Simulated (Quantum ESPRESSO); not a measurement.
Input and output of a self-consistent single point for GaSe (P6_3/mmc, 8 atoms in the cell) (Quantum ESPRESSO)

Method of the run: PBE, GBRV 1.5 ultrasoft (PBE) pseudopotentials (plane waves; Quantum ESPRESSO).

Input as run:

```fortran
&CONTROL
    calculation = 'scf',
    prefix = 'pwscf',
    outdir = './tmp/',
    pseudo_dir = './',
    tprnfor = .true.,
    tstress = .true.,
/
&SYSTEM
    ibrav = 0,
    nat = 8,
    ntyp = 2,
    ecutwfc = 50,
    ecutrho = 250,
    occupations = 'fixed',
    nbnd = 52,
/
&ELECTRONS
    conv_thr = 1e-10,
    mixing_beta = 0.7,
/
ATOMIC_SPECIES
Ga    69.7230  ga_pbe_v1.4.uspp.F.UPF
Se    78.9710  se_pbe_v1.uspp.F.UPF
ATOMIC_POSITIONS {angstrom}
Ga    0.0000000000    2.1898560424    2.9265393267
Ga    1.8964709633    1.0949280212   13.6883086733
Ga    1.8964709633    1.0949280212   11.2339633267
Ga    0.0000000000    2.1898560424    5.3808846733
Se    0.0000000000    2.1898560424   10.0707578182
Se    1.8964709633    1.0949280212    6.5440901818
Se    1.8964709633    1.0949280212    1.7633338182
Se    0.0000000000    2.1898560424   14.8515141818
K_POINTS {automatic}
5 5 1  0 0 0
CELL_PARAMETERS {bohr}
   7.1676214479     0.0000000000     0.0000000000
  -3.5838107240     6.2073422586     0.0000000000
   0.0000000000     0.0000000000    31.3975123223
```

Output (repeated stretches shortened):

```
     Message from routine setup:
     using ibrav=0 with symmetry is DISCOURAGED, use correct ibrav instead
     G-vector sticks info
     --------------------
     sticks:   dense  smooth     PW     G-vecs:    dense   smooth      PW
     Sum         889     703    199                93135    66603   10331

     bravais-lattice index     =            0
     lattice parameter (alat)  =       7.1676  a.u.
     unit-cell volume          =    1396.9343 (a.u.)^3
     number of atoms/cell      =            8
     number of atomic types    =            2
     number of electrons       =       100.00
     number of Kohn-Sham states=           52
     kinetic-energy cutoff     =      50.0000  Ry
     charge density cutoff     =     250.0000  Ry
     scf convergence threshold =      1.0E-10
     mixing beta               =       0.7000
     number of iterations used =            8  plain     mixing
     Exchange-correlation= SLA  PW   PBE  PBE
                           (   1   4   3   4   0   0   0)

     crystal axes: (cart. coord. in units of alat)
               a(1) = (   1.000000   0.000000   0.000000 )
               a(2) = (  -0.500000   0.866025   0.000000 )
               a(3) = (   0.000000   0.000000   4.380465 )

     reciprocal axes: (cart. coord. in units 2 pi/alat)
               b(1) = (  1.000000  0.577350 -0.000000 )
               b(2) = (  0.000000  1.154701  0.000000 )
               b(3) = (  0.000000 -0.000000  0.228286 )

     ./ga_pbe_v1.4.uspp.F.UPF
     Pseudo is Ultrasoft + core correction, Zval = 19.0
     Using radial grid of  871 points,  6 beta functions with:
     Q(r) pseudized with  8 coefficients,  rinner =    1.250   1.250   1.250
                                                       1.250   1.250

     ./se_pbe_v1.uspp.F.UPF
     Pseudo is Ultrasoft + core correction, Zval =  6.0
     Using radial grid of  877 points,  6 beta functions with:
     Q(r) pseudized with  8 coefficients,  rinner =    1.300   1.300   1.300
                                                       1.300   1.300

     atomic species   valence    mass     pseudopotential
     Ga               19.00    69.72300     Ga( 1.00)
     Se                6.00    78.97100     Se( 1.00)

     24 Sym. Ops., with inversion, found (12 have fractional translation)

   Cartesian axes

     site n.     atom                  positions (alat units)
         1        Ga     tau(   1) = (   0.0000000   0.5773503   0.7715750  )
         2        Ga     tau(   2) = (   0.5000000   0.2886751   3.6088896  )
         3        Ga     tau(   3) = (   0.5000000   0.2886751   2.9618074  )
         4        Ga     tau(   4) = (   0.0000000   0.5773503   1.4186573  )
         5        Se     tau(   5) = (   0.0000000   0.5773503   2.6551310  )
         6        Se     tau(   6) = (   0.5000000   0.2886751   1.7253336  )
         7        Se     tau(   7) = (   0.5000000   0.2886751   0.4648987  )
         8        Se     tau(   8) = (   0.0000000   0.5773503   3.9155659  )

     number of k points=     5
                       cart. coord. in units 2pi/alat
        k(    1) = (   0.0000000   0.0000000   0.0000000), wk =   0.0800000
        k(    2) = (   0.0000000   0.2309401   0.0000000), wk =   0.4800000
        k(    3) = (   0.0000000   0.4618802   0.0000000), wk =   0.4800000
        k(    4) = (   0.2000000   0.3464102   0.0000000), wk =   0.4800000
        k(    5) = (   0.2000000   0.5773503   0.0000000), wk =   0.4800000

     Dense  grid:    93135 G-vectors     FFT dimensions: (  40,  40, 160)

     Smooth grid:    66603 G-vectors     FFT dimensions: (  36,  36, 144)

     Initial potential from superposition of free atoms

     starting charge      95.9997, renormalised to     100.0000

     Self-consistent Calculation

     iteration #  1     ecut=    50.00 Ry     beta= 0.70
     Davidson diagonalization with overlap
     ethr =  1.00E-02,  avg # of iterations =  2.0

     total energy              =   -1826.24814623 Ry
     estimated scf accuracy    <      16.74503061 Ry

     iteration #  2     ecut=    50.00 Ry     beta= 0.70
     Davidson diagonalization with overlap
     ethr =  1.00E-02,  avg # of iterations =  3.0

     total energy              =   -1832.24726919 Ry
     estimated scf accuracy    <      19.88834673 Ry

     iteration #  3     ecut=    50.00 Ry     beta= 0.70
     Davidson diagonalization with overlap
     ethr =  1.00E-02,  avg # of iterations =  3.2

     total energy              =   -1835.68126153 Ry
     estimated scf accuracy    <       4.11070299 Ry

   [... 8 blocks of this kind left out ...]

     iteration # 12     ecut=    50.00 Ry     beta= 0.70
     Davidson diagonalization with overlap
     ethr =  8.21E-12,  avg # of iterations =  7.0

     total energy              =   -1836.12388335 Ry
     estimated scf accuracy    <          1.0E-09 Ry

     iteration # 13     ecut=    50.00 Ry     beta= 0.70
     Davidson diagonalization with overlap
     ethr =  1.01E-12,  avg # of iterations =  3.6

     End of self-consistent calculation

          k = 0.0000 0.0000 0.0000 (  8219 PWs)   bands (ev):

   -88.4228 -88.4228 -88.4228 -88.4228 -88.4217 -88.4217 -88.4217 -88.4217
   -88.3879 -88.3878 -88.3733 -88.3733  -8.9951  -8.9948  -8.8670  -8.8670
    -8.8669  -8.8669  -8.8038  -8.8038  -8.8037  -8.8037  -8.8022  -8.8022
    -8.8022  -8.8022  -8.6685  -8.6637  -8.6608  -8.6608  -8.6607  -8.6607
    -7.9936  -7.8851  -7.7781  -7.6616  -0.8118  -0.5594   1.6301   2.3788
     4.6748   4.6748   4.6904   4.7416   4.7416   4.7999   4.7999   4.8705
     4.8705   5.9635   6.9339   7.7285

          k = 0.0000 0.2309 0.0000 (  8312 PWs)   bands (ev):

   -88.4230 -88.4230 -88.4230 -88.4229 -88.4218 -88.4218 -88.4218 -88.4218
   -88.3879 -88.3879 -88.3733 -88.3733  -9.0044  -9.0028  -8.9376  -8.9347
    -8.8958  -8.8910  -8.8649  -8.8648  -8.8106  -8.8105  -8.7926  -8.7925
    -8.7879  -8.7879  -8.6970  -8.6959  -8.6631  -8.6630  -8.5932  -8.5932
    -7.5758  -7.4787  -7.3978  -7.2917  -0.6385  -0.5040   1.5672   1.6637
     2.6796   2.9433   2.9786   3.7542   4.1234   4.2115   4.3057   4.4035
     5.0505   5.6207   8.3019   8.3406

   [... 3 blocks of this kind left out ...]

     highest occupied, lowest unoccupied level (ev):     5.9635    6.9339

!    total energy              =   -1836.12388335 Ry
     estimated scf accuracy    <          3.0E-11 Ry

     The total energy is the sum of the following terms:
     one-electron contribution =   -1915.97622357 Ry
     hartree contribution      =     987.32252126 Ry
     xc contribution           =    -312.95718388 Ry
     ewald contribution        =    -594.51299716 Ry

     convergence has been achieved in  13 iterations

     Forces acting on atoms (cartesian axes, Ry/au):

     atom    1 type  1   force =     0.00000000   -0.00000000    0.00287569
     atom    2 type  1   force =    -0.00000000    0.00000000   -0.00287569
     atom    3 type  1   force =     0.00000000    0.00000000    0.00287569
     atom    4 type  1   force =     0.00000000    0.00000000   -0.00287569
     atom    5 type  2   force =     0.00000000    0.00000000   -0.00403271
     atom    6 type  2   force =     0.00000000   -0.00000000    0.00403271
     atom    7 type  2   force =     0.00000000    0.00000000   -0.00403271
     atom    8 type  2   force =     0.00000000   -0.00000000    0.00403271

     Total force =     0.009906     Total SCF correction =     0.000031

          total   stress  (Ry/bohr**3)                   (kbar)     P=       12.26
   0.00008384   0.00000000   0.00000000           12.33        0.00        0.00
   0.00000000   0.00008384   0.00000000            0.00       12.33        0.00
   0.00000000   0.00000000   0.00008238            0.00        0.00       12.12

   JOB DONE.
```

The run converged in 13 iterations.

The starting cell comes from a database of computed structures (which also holds hypothetical and non-ambient phases and stackings), without a prior relaxation at this level. Its lattice was rescaled by a random factor within 2.5 % of one.

Cost on one core of a shared machine: roughly 2 min.
